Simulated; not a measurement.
All numbers come from PBE-D3(BJ)/PAW, spin-orbit coupling left out.

One of the cells below gave these results:

| Property | Result |
|---|---|
| Pressure | 0.01 GPa |
| Band gap | 0.30 eV |
| Gap character | indirect, D → Γ |
| Smallest direct gap | 0.35 eV |
| Electron mass (principal values) | 0.098, 0.22, 0.23 mₑ |

Cell A:

```xyz
3
Lattice="3.3192 0.0000 0.0000 -1.6596 2.8745 0.0000 0.0000 0.0000 4.3759" Properties=species:S:1:pos:R:3 pbc="T T T"
Pb     0.0000     0.0000     0.0000
O      0.0000     1.9164     1.0906
O      1.6596     0.9582     3.2853
```

Cell B:

```xyz
3
Lattice="3.3264 0.0000 0.0000 1.6632 2.8807 0.0000 0.0000 0.0000 4.5993" Properties=species:S:1:pos:R:3 pbc="T T T"
Pb     0.0000     0.0000     0.0000
O      1.6632     0.9602     1.0961
O      3.3264     1.9205     3.5032
```

Cell C:

```xyz
3
Lattice="3.4047 0.0000 0.0000 -1.7023 2.9485 0.0215 0.0000 0.0328 4.4885" Properties=species:S:1:pos:R:3 pbc="T T T"
Pb     0.0000     0.0000     0.0000
O      0.0000     1.9601     1.0727
O      1.7023     1.0212     3.4374
```

Q: Which cell is it?

A: Cell C, PbO₂ (space group C2/m, No. 12). All three cells are strained forms of a hypothetical CdI₂-type PbO₂, not the known rutile-type phase; cell C is slightly sheared. The others: cell A has pressure 6.67 GPa and band gap 0.45 eV; cell B has pressure 4.39 GPa and band gap 0.67 eV.

With Pb present, leaving out spin-orbit coupling can shift gaps and masses markedly. Masses are band curvatures over ±0.01 Å⁻¹ around the edge. Relaxations can't break the symmetry they start with, and stability was not tested. k-point labels follow each cell's own Brillouin zone.
